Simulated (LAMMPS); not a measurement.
Atomistic model of a symmetric tilt boundary about [111] in CdTe (zinc blende), boundary plane (5-72) of one grain on (7-5-2) of the other.

Model: classical force field (static), pair style sw, file CdTe.sw (LAMMPS).

Starting crystal:

CdTe has the cubic space group F-43m (No. 216), the zinc blende structure, Pearson symbol cF8. Lattice parameters: a = b = c = 6.5064 Å, α = β = γ = 90.00°. Cd on 4a has 4 Te at 2.817 Å (tetrahedral). Te on 4d sees 4 Cd at 2.817 Å (tetrahedral). (Neighbours: up to the widest gap in distance over summed covalent radii, below 1.35, at either atom; cation-cation and far metal-metal contacts left out.)

Give the largest excess energy of an atom as this potential yields it, and the disorientation (full cubic symmetry), which follows from the geometry alone.

largest excess energy of an atom: 0.43 eV; disorientation (full cubic symmetry): 32.20 °.

Caution: in zinc blende a boundary also has a polarity, which the axes of the two grains fix.
